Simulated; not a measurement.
**ZrO2, response to strain**

Take ZrO2 (space group Pca2_1, No. 29) as the base.

```
ZrO2
1.0
    5.25663     0.00000     0.00000
    0.00000     5.05013     0.00000
    0.00000     0.00000     5.07040
Zr O
4 8
Direct
  0.03136   0.26723   0.24730
  0.96864   0.73277   0.74730
  0.53136   0.73277   0.24730
  0.46864   0.26723   0.74730
  0.36719   0.07007   0.10870
  0.63281   0.92993   0.60870
  0.86719   0.92993   0.10870
  0.13281   0.07007   0.60870
  0.23208   0.53820   0.99999
  0.76792   0.46180   0.49999
  0.73208   0.46180   0.99999
  0.26792   0.53820   0.49999
```

Strains are applied to the cell and any free atomic positions relax.

All numbers come from PBEsol (PAW, no spin-orbit coupling). Band edges are the extremes found on a Γ-centred 5 × 5 × 5 mesh and along lines between symmetry points, so the true edges may lie somewhat off the k-points named.

Computed cases, in order: isotropic strain −2.96 %; the unstrained base; isotropic strain +1.39 %; isotropic strain +1.68 %.

Task: Between which two neighbouring cases does the gap turn between direct and indirect?

Result: Between isotropic strain −2.96 % (3.99 eV, direct at Y) and the unstrained base (3.86 eV, indirect, Γ → k = (0.200, 0.400, 0.400) in the run's primitive reciprocal basis). The whole series: isotropic strain −2.96 %: 3.99 eV, direct at Y; the unstrained base: 3.86 eV, indirect, Γ → k = (0.200, 0.400, 0.400) in the run's primitive reciprocal basis; isotropic strain +1.39 %: 3.79 eV, indirect, Γ → k = (0.200, 0.400, 0.400) in the run's primitive reciprocal basis; isotropic strain +1.68 %: 3.80 eV, indirect, Γ → k = (0.200, 0.400, 0.400) in the run's primitive reciprocal basis.

Semilocal Kohn–Sham gaps tend to fall short of experiment. Stability against distortions was not tested. This is not the structure that ZrO2 has at room temperature and ambient pressure.
